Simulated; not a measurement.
For AlPd (model structure, Cmcm, No. 63, 4 atoms in the cell), PBEsol (PAW) gives:

```
Property               Result
---------------  ------------
bulk modulus          154 GPa
cohesive energy  4.87 eV/atom
```

Q: What does r²SCAN (PAW) give for the same quantities?

A: 
- bulk modulus: 154 GPa (hardly moves)
- cohesive energy: 4.56 eV/atom (drops by 0.31 eV/atom)

Changes are worked out from the printed values.

Unless a cell is named, each level is at its own relaxed cell (PBEsol 14.65, r²SCAN 14.77 Å³/atom).

The crystal itself was run without spin with PBEsol, r²SCAN; a magnetic state was not tried in these runs.

Caveats: the bulk modulus is −V dP/dV from two relaxed cells at ±2 % in volume (PBEsol, r²SCAN). The program's density-functional and Hartree–Fock values are scalar-relativistic unless marked +SOC, with PAW data made under PBE.

A model structure was made by putting elements into a prototype or built by hand; it is no filed structure, need not be a known phase, and can be a saddle point held by its symmetry.
